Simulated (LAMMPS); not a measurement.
One boundary with several potentials: a symmetric tilt boundary about [001] in Fe (bcc), boundary plane (430) of one grain on (4-30) of the other, Σ25.

Each row is the lowest energy found from 60 starts, without annealing. The three EAM-type files describe practically the same iron (equal lattice constants, nearly equal elastic constants), so they are not independent checks. The cell for VFe_mm.eam.fs was three times as long along the tilt axis, and its slightly higher energy reflects the search for the lowest structure, not a different potential for iron.

Models:
- EAM-type FeCr.cdeam: classical force field (static), pair style eam/cd, file FeCr.cdeam (LAMMPS); Stukowski, Sadigh, Erhart and Caro, Model Simul Mater Sci Eng, 7, 075005 (2009)
- EAM-type Fe_mm.eam.fs: classical force field (static), pair style eam/fs, file Fe_mm.eam.fs (LAMMPS); Mendelev, Han, Srolovitz, Ackland, Sun and Asta, Phil Mag A, 83, 3977-3994 (2003)
- EAM-type VFe_mm.eam.fs: classical force field (static), pair style eam/fs, file VFe_mm.eam.fs (LAMMPS)
- MEAM AlSiMgCuFe.meam: classical force field (static), pair style meam, file AlSiMgCuFe.meam (LAMMPS); Jelinek, Groh, Horstemeyer, Houze, Kim, Wagner, Moitra and Baskes, Phys Rev B, 85, 245102 (2012)
- MEAM MoCoNiVFeAlCr_2nn.meam: classical force field (static), pair style meam, file MoCoNiVFeAlCr_2nn.meam (LAMMPS); Wang, J., Kwon, H., Kim, H.S. et al. A neural network model for high entropy alloy design. npj Comput Mater 9, 60 (2023).

```
potential                        energy  excess volume  lattice constant
---------------------------  ----------  -------------  ----------------
EAM-type FeCr.cdeam          0.988 J/m²         0.17 Å           2.855 Å
EAM-type Fe_mm.eam.fs        0.988 J/m²         0.17 Å           2.855 Å
EAM-type VFe_mm.eam.fs        1.00 J/m²         0.18 Å           2.855 Å
MEAM AlSiMgCuFe.meam         0.777 J/m²         0.29 Å           2.851 Å
MEAM MoCoNiVFeAlCr_2nn.meam   1.02 J/m²         0.23 Å           2.864 Å
```
